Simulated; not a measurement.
```xyz
16
Lattice="0.0000 6.6335 6.6335 6.6335 0.0000 6.6335 6.6299 6.6299 0.0036" Properties=species:S:1:pos:R:3 pbc="T T T"
Cd    -0.0033    -0.0033     0.0033
Cd     3.3181     3.3181     0.0013
Hg     3.3160     0.0002     3.3175
Cd     6.6322     3.3181     3.3154
Hg     0.0002     3.3160     3.3175
Cd     3.3181     6.6322     3.3154
Hg     3.3160     3.3160     6.6333
Cd     6.6358     6.6358     6.6313
Te     1.6572     1.6572     1.6487
Te     4.9718     4.9718     1.6617
Te     4.9848     1.6572     4.9763
Te     8.2836     4.9666     4.9835
Te     1.6572     4.9848     4.9763
Te     4.9666     8.2836     4.9835
Te     4.9794     4.9794     8.2877
Te     8.2836     8.2836     8.3005
```

The mixing enthalpy is taken against the end members in the zinc blende type, relaxed in the same cell and mesh.

Calculation: PBE (plane waves to 420 eV, PAW). Spin–orbit coupling is left out; with elements this heavy it can move edges by tenths of an eV. Its k-point mesh 4×4×4, Fermi–Dirac width 0.01 eV.

**Question.** Give the composition and order of this alloy cell, and its volume, bond lengths, mixing enthalpy and gap.

**Answer.** A 16-atom cell of (Cd,Hg)Te started in the zinc blende structure, site fractions Cd 0.625, Hg 0.375, short-range order -0.07 in the first shell of the mixed sites (0 is random, a negative value favours unlike neighbours), space group R3m at the end, an ordered arrangement that its symmetry holds.
* **volume per atom**: 36.46 Å³
* **Cd–Te bonds**: 2.868 Å on average, from 2.866 to 2.869 (20)
* **Hg–Te bonds**: 2.878 Å on average, from 2.876 to 2.880 (12)
* **mixing enthalpy per site of the mixed sublattice**: 6 meV
* **departure of the mean lattice parameter from Vegard's line**: under 0.15 %, inside the noise of the relaxations
* **PBE gap over the mesh and listed points off it**: closed or nearly so
